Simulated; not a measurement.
# MgB2, element substitutions

Consider MgB$_{2}$ (space group P6/mmm, No. 191; a = 3.074 Å, c = 3.528 Å).

Each row replaces one element on all its sites; cell and atoms are relaxed.

Levels (PAW): PBE (420 eV, spin-orbit coupling left out); PBEsol (420 eV, no spin-orbit coupling).

The base cell above is that of PBE; each level relaxes its own structures.

```json
[
 {"case": "B → Be", "shortest interatomic distance, PBE": "2.278 Å", "shortest interatomic distance, PBEsol": "2.271 Å"},
 {"case": "Mg → Ca", "shortest interatomic distance, PBE": "1.859 Å", "shortest interatomic distance, PBEsol": "1.846 Å"},
 {"case": "Mg → Na", "shortest interatomic distance, PBE": "1.752 Å", "shortest interatomic distance, PBEsol": "1.745 Å"}
]
```

PBE lies above PBEsol in every row, by 0.007 Å to 0.013 Å. They put the cases in the same order.

No phonon test of stability was made. As relaxed here, MgBe2 and NaB2 are hypothetical phases, not in the database extracts checked. For CaB2 in this form, whether it has been made was not checked. All final runs are without spin polarisation. An odd electron count without spin: NaB2. MgBe2 and NaB2 kept the parent's space group and atomic sites on relaxing, but their c/a ratios differ markedly from that of MgB2: lower in MgBe2, higher in NaB2.
